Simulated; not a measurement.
The reference is ZrSe2 in the CdI2 type structure (space group P-3m1, No. 164; a = 3.660 Å, c = 5.841 Å; layered, stacked along the Cartesian z axis; relaxed with 0.1 eV smearing). Axes: x lies along a and z along c of the hexagonal cell.

Method: PBEsol-D3(BJ), PAW, 420 eV (spin-orbit coupling left out).

For the base:

The pressure comes out as 0.0 GPa and the shortest interatomic distance is 2.655 Å.

One thing is altered: the cell is compressed by 1.50 % along z with no lateral relaxation; the atoms relax in the strained cell.

Problem. What happens to the pressure, energy relative to the base, largest internal atomic displacement and shortest interatomic distance?

Solution. The pressure (mean of the normal stresses, compression positive) goes from zero to 0.7 GPa; the energy increases by 1.4 meV/atom; the largest internal atomic displacement comes out as 0.017 Å; the shortest interatomic distance decreases by 0.004 Å (2.655 Å → 2.651 Å).

Stability against distortions was not tested. The final runs are not spin-polarised.
